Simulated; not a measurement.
Consider a 20-atom cell of (Si,Ge)2N2O started in the sinoite (Si2N2O type) structure, site fractions Si 0.500, Ge 0.500, short-range order -0.43 in the first shell of the mixed sites (0 is random, a negative value favours unlike neighbours), space group Cc at the end. Its start:

```xyz
20
Lattice="0.0000 -5.6915 0.0000 -4.6124 2.8458 -5.0450 4.6026 2.8458 -5.0361" Properties=species:S:1:pos:R:3 pbc="T T T"
Ge     1.6422     0.8896    -3.6650
Ge    -2.9653    -1.9562    -3.6694
Si     2.9925     2.0004    -6.1981
Si    -1.6149    -0.8454    -6.2025
Si    -1.6125     0.8454    -3.6823
Si     2.9950    -2.0004    -3.6778
Ge    -2.9677     1.9562    -6.1897
Ge     1.6397    -0.8896    -6.1852
N     -2.6236     3.6138    -6.9117
N      1.9839     0.7680    -6.9072
N     -1.9732    -0.6505    -4.5120
N      2.6342     2.1953    -4.5075
N      2.6318     3.4962    -7.0278
N     -1.9757     0.6505    -7.0323
N      1.9864    -0.7680    -4.3869
N     -2.6211     2.0777    -4.3914
O     -0.0673     1.2989    -8.9933
O     -0.0624     1.2989    -3.9527
O     -0.0649    -1.2989    -6.4730
O     -0.0600    -1.2989    -1.4325
```

Values marked by level come from PBE (plane waves to 420 eV, PAW); PBE with spin-orbit coupling (plane waves to 420 eV, PAW); HSE06 (plane waves to 420 eV, PAW). Geometries and values that name no level are of the first. Values not marked SOC have no spin–orbit coupling; PBE gaps are too small against experiment. Its k-point mesh 5×4×4, Fermi–Dirac width 0.01 eV. HSE06 ran on meshes of its own (3×3×3); its edges and gaps are taken over the mesh and over extra points off it, mostly where PBE has its edges.

Problem. Predict the alloy's volume, bond lengths and gap.

Solution. volume per atom: 13.20 Å³
Ge–N bonds: 1.845 Å on average, from 1.837 to 1.849 (12)
N–Si bonds: 1.742 Å on average, from 1.739 to 1.745 (12)
Ge–O bonds: 1.782 Å on average, from 1.782 to 1.782 (4)
O–Si bonds: 1.635 Å on average, from 1.635 to 1.635 (4)
PBE gap over the mesh and listed points off it: 3.63 eV
HSE06 gap (3×3×3 mesh): 5.21 eV
PBE+SOC gap over the mesh and listed points off it: 3.63 eV
